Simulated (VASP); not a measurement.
# CsBr: energy against volume

CsBr (CsCl type, Pm-3m, 42.200 Å³/atom and stress up to 0.06 GPa in the relaxed cell, cube axes along x, y and z) under an equal strain ε along all three axes. PBE in VASP (plane waves, PAW), 480 eV, 8×8×8 Γ-centred mesh, Gaussian smearing 0.05 eV; ions are relaxed, or left where forces stay under 0.02 eV/Å, within the symmetry of each cell. Against the start cell, which lies near the measured one, the relaxed cell differs by 6.9 % in volume; the values below rest on it.

Here V stands for volume and E for E less E0.

```csv
volume (Å³/atom),E less E0 (meV/atom),pressure (GPa)
38.5147,?,?
39.7182,7.59,0.94
40.3292,4.41,0.70
40.9465,2.11,0.47
41.5700,0.66,0.25
42.1999,0.00,0.06
42.8361,0.08,-0.12
43.4786,0.86,-0.29
44.1275,2.30,-0.44
44.7829,4.35,-0.59
```

Fit E against V with the third-order Birch-Murnaghan form, a cubic in V^(-2/3), and predict the withheld value at V = 38.5147.

With u = V^(-2/3) - 0.0825, the rows have u = 0.0034027, 0.0025329, 0.0016761, 0.0008323, 0.0000010, -0.0008179, -0.0016246, -0.0024194, -0.0032027. Least squares gives E = -0.001 + 341.1·u + 542823·u² + 3739679·u³. Residuals (row less fit): -0.002, 0.004, -0.003, -0.001, 0.001, -0.001, -0.002, 0.002, -0.002; standard error 0.003 (degrees of freedom: 5). Its minimum lies at u = -0.0003152, so V0 = (0.0821848)^(-3/2) = 42.44. There d²E/du² = 1079000 and d³E/du³ = 2.244e7, so B0 = (4/9) × 42.44^(-7/3) × 1079000 × 0.160218 = 12.2 GPa (the last factor turns the table's units into GPa), and B0' = 4 + (2/3) × 0.0821848 × (2.244e7)/1079000 = 5.1. B0' rests on the cubic coefficient alone and has a standard error under 0.1 from these residuals. At the withheld row, u = 0.0051831, so E = -0.001 + 341.1 × 0.0051831 + 542823 × 0.0051831² + 3739679 × 0.0051831³ = 16.870 meV/atom. The calculation gives 16.85 meV/atom, 0.020 meV/atom below the prediction (0.1 % of the range of E in the table). The row lies outside the fitted rows, so this is an extrapolation. The scatter of the fitted rows lies at the last printed digit.

Other structures, which can take over under pressure, weren't tried. The same form fitted to the pressure column gives B0' = 5.1; series where the two differ by over 0.4 aren't shown. Rows are the converged runs of the series near zero and its far end, less any whose ions stayed unrelaxed beside relaxed ones; series whose fitted rows scatter by over a few per cent of the range, as at a crossing or softening among them, aren't shown in this form.
